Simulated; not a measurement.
Carrier properties of Si under load (space group P6_3/mmc)

Here is the system:

```
CELL_PARAMETERS angstrom
      3.73870     0.00000     0.00000
     -1.86935     3.23781     0.00000
      0.00000     0.00000     6.19112
ATOMIC_POSITIONS crystal
  Si 0.33333 0.66667 0.00079
  Si 0.66667 0.33333 0.50079
  Si 0.33333 0.66667 0.37421
  Si 0.66667 0.33333 0.87421
```

These are r2SCAN with spin-orbit coupling, rigid bands (plane waves, PAW) values and carry that method's errors. Condition of this run: hydrostatic pressure of 7.2 GPa (compression positive) (the target of the relaxation). Cell: cell and atoms relaxed with PBEsol, then loaded as said.

```
Quantity                                                                                                                                                             Value
---------------------------------------------------------------------------------------------------------------------------------------  ---------------------------------
band gap                                                                                                                                                           0.42 eV
electron conductivity mass (300 K, dilute)                                                                                               0.194 (x), 0.194 (y), 1.08 (z) mₑ
hole conductivity mass (300 K, dilute)                                                                                                     0.37 (x), 0.37 (y), 0.53 (z) mₑ
effective density of states N_c (300 K)                                                                                                                        2.6e19 cm⁻³
effective density of states N_v (300 K)                                                                                                                        7.4e18 cm⁻³
density-of-states mass, electrons                                                                                                                                  1.01 mₑ
density-of-states mass, holes                                                                                                                                      0.44 mₑ
Seebeck coefficient, n-type 1e19 cm⁻³, 300 K                                                                                                                     -299 μV/K
Seebeck coefficient, p-type 1e19 cm⁻³, 300 K                                                                                                                      234 μV/K
best p-type power factor at 300 K for τ = 10 fs (best axis; densities from 1e16 to 1e21 cm⁻³ tried, whether or not they can be reached)        5.6 μW/(cm·K²) at 3e19 cm⁻³
```

Rigid bands; masses and Seebeck coefficients take one relaxation time τ for all states and one kind of carrier; polarons and phonon drag are left out. Geometry: cell and atoms relaxed with PBEsol.

Si under load (space group P6_3/mmc) is not the form stable at room temperature and pressure; it is a metastable, high-pressure, high- or low-temperature or hypothetical form.
